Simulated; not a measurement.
We consider cubic perovskite TlCdF₃, described by PBEsol+SOC (PAW).

Run with plane-wave cutoff 520 eV, 8×8×8 k mesh, Fermi–Dirac smearing 0.01 eV, PAW data made under PBE.

The cell is scaled about its equilibrium volume:

```json
[
 {"V (Å³/atom)": "15.980", "P (GPa)": "4.85", "direct gap at Γ (eV)": "7.092", "smallest gap on the k mesh (eV)": "3.336"},
 {"V (Å³/atom)": "16.320", "P (GPa)": "3.04", "direct gap at Γ (eV)": "6.854", "smallest gap on the k mesh (eV)": "3.392"},
 {"V (Å³/atom)": "16.660", "P (GPa)": "1.43", "direct gap at Γ (eV)": "6.626", "smallest gap on the k mesh (eV)": "3.443"},
 {"V (Å³/atom)": "17.000", "P (GPa)": "0.00", "direct gap at Γ (eV)": "6.409", "smallest gap on the k mesh (eV)": "3.488"},
 {"V (Å³/atom)": "17.340", "P (GPa)": "-1.27", "direct gap at Γ (eV)": "6.201", "smallest gap on the k mesh (eV)": "3.528"},
 {"V (Å³/atom)": "17.680", "P (GPa)": "-2.39", "direct gap at Γ (eV)": "6.002", "smallest gap on the k mesh (eV)": "3.563"},
 {"V (Å³/atom)": "18.020", "P (GPa)": "-3.39", "direct gap at Γ (eV)": "5.811", "smallest gap on the k mesh (eV)": "3.593"}
]
```

The fundamental gap (3.49 eV at the equilibrium volume, with added k points) lies elsewhere than Γ–Γ.
